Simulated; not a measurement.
Start of a relaxation of (MgS)5/(ZnSe)13 zinc blende (111) superlattice on Ge (MgS held in this type, which need not be the stable form):

```xyz
36
Lattice="4.0750 0.0000 0.0000 -2.0375 3.5290 0.0000 0.0000 0.0000 59.2839" Properties=species:S:1:pos:R:3 pbc="T T T"
Mg     0.0000     0.0000     0.0000
S      0.0000     0.0000     2.4489
Mg     0.0000     2.3527     3.2652
S      0.0000     2.3527     5.7141
Mg     2.0375     1.1763     6.5304
S      2.0375     1.1763     8.9793
Mg     0.0000     0.0000     9.7956
S      0.0000     0.0000    12.2445
Mg     0.0000     2.3527    13.0608
S      0.0000     2.3527    15.5097
Zn     2.0375     1.1763    16.3310
Se     2.0375     1.1763    18.8093
Zn     0.0000     0.0000    19.6354
Se     0.0000     0.0000    22.1137
Zn     0.0000     2.3527    22.9398
Se     0.0000     2.3527    25.4182
Zn     2.0375     1.1763    26.2443
Se     2.0375     1.1763    28.7226
Zn     0.0000     0.0000    29.5488
Se     0.0000     0.0000    32.0271
Zn     0.0000     2.3527    32.8532
Se     0.0000     2.3527    35.3316
Zn     2.0375     1.1763    36.1577
Se     2.0375     1.1763    38.6360
Zn     0.0000     0.0000    39.4621
Se     0.0000     0.0000    41.9404
Zn     0.0000     2.3527    42.7666
Se     0.0000     2.3527    45.2449
Zn     2.0375     1.1763    46.0710
Se     2.0375     1.1763    48.5494
Zn     0.0000     0.0000    49.3755
Se     0.0000     0.0000    51.8538
Zn     0.0000     2.3527    52.6799
Se     0.0000     2.3527    55.1583
Zn     2.0375     1.1763    55.9844
Se     2.0375     1.1763    58.4627
```

Calculation: PBE (plane waves to 420 eV, PAW). No spin–orbit coupling. Its k-point mesh 9×9×1, Fermi–Dirac width 0.01 eV.

Held fixed: cell quantities a, b, angles; free forces relaxed under 0.02 eV/Å.

### Question
What does it relax into, and how much energy is released?

### Answer
The energy falls by 0.079 eV, and the end has space group P3m1, which the start had and the run cannot lower.

```xyz
36
Lattice="4.0750 0.0000 0.0000 -2.0375 3.5290 0.0000 0.0000 0.0000 59.2435" Properties=species:S:1:pos:R:3 pbc="T T T"
Mg     0.0000     0.0000     0.0874
S      0.0000     0.0000     2.5559
Mg     0.0000     2.3527     3.3508
S      0.0000     2.3527     5.8177
Mg     2.0375     1.1763     6.6142
S      2.0375     1.1763     9.0809
Mg     0.0000     0.0000     9.8779
S      0.0000     0.0000    12.3445
Mg     0.0000     2.3527    13.1375
S      0.0000     2.3527    15.6094
Zn     2.0375     1.1763    16.2962
Se     2.0375     1.1763    18.7806
Zn     0.0000     0.0000    19.5924
Se     0.0000     0.0000    22.0765
Zn     0.0000     2.3527    22.8919
Se     0.0000     2.3527    25.3760
Zn     2.0375     1.1763    26.1916
Se     2.0375     1.1763    28.6757
Zn     0.0000     0.0000    29.4913
Se     0.0000     0.0000    31.9755
Zn     0.0000     2.3527    32.7912
Se     0.0000     2.3527    35.2754
Zn     2.0375     1.1763    36.0911
Se     2.0375     1.1763    38.5754
Zn     0.0000     0.0000    39.3911
Se     0.0000     0.0000    41.8754
Zn     0.0000     2.3527    42.6910
Se     0.0000     2.3527    45.1753
Zn     2.0375     1.1763    45.9910
Se     2.0375     1.1763    48.4753
Zn     0.0000     0.0000    49.2908
Se     0.0000     0.0000    51.7750
Zn     0.0000     2.3527    52.5909
Se     0.0000     2.3527    55.0745
Zn     2.0375     1.1763    55.8909
Se     2.0375     1.1763    58.3716
```
